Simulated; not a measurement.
Formation energy of the localised charge states of Ti on the Ca site + O vacancy (Ti_Ca+V_O) in rock-salt CaO (start: the Ca site; O 2.42 Å away; 64-site cell, 2×2×2 shifted sampling) against the Fermi level, O-rich (Δμ(Ca) = -5.89 eV, Δμ(O) = 0.00 eV, Δμ(Ti) = -9.15 eV, bounded by anatase TiO2; only phases computed here count, gases as isolated molecules at 0 K). These are PBE, PAW (plane waves to 420 eV) values and carry that method's errors.

Charges with a result: +2, +1, 0, −1. Others weren't obtained, and one of them could lie lower, also by skipping a charge.

Details: 64-site cell; 2×2×2 shifted k-points; host gap 3.66 eV; charged states image-corrected; no Hubbard U; not converged in cell size; flagged in the runs: a strain field that reaches the edge of the cell.

Left out: charge −1 (level within 0.1 eV of a band edge or past it).

| E_F − E_VBM (eV) | q = +2 | q = +1 | q = 0 |
|---|---|---|---|
| 0.00 | 6.16 | 8.70 | 11.89 |
| 0.46 | 7.08 | 9.15 | 11.89 |
| 0.91 | 7.99 | 9.61 | 11.89 |
| 1.37 | 8.91 | 10.07 | 11.89 |
| 1.83 | 9.82 | 10.53 | 11.89 |
| 2.29 | 10.74 | 10.98 | 11.89 |
| 2.74 | 11.65 | 11.44 | 11.89 |
| 3.20 | 12.57 | 11.90 | 11.89 |
| 3.66 | 13.48 | 12.36 | 11.89 |

Crossings of the lowest lines: (+2/+1) at 2.53 eV; (+1/0) at 3.19 eV.
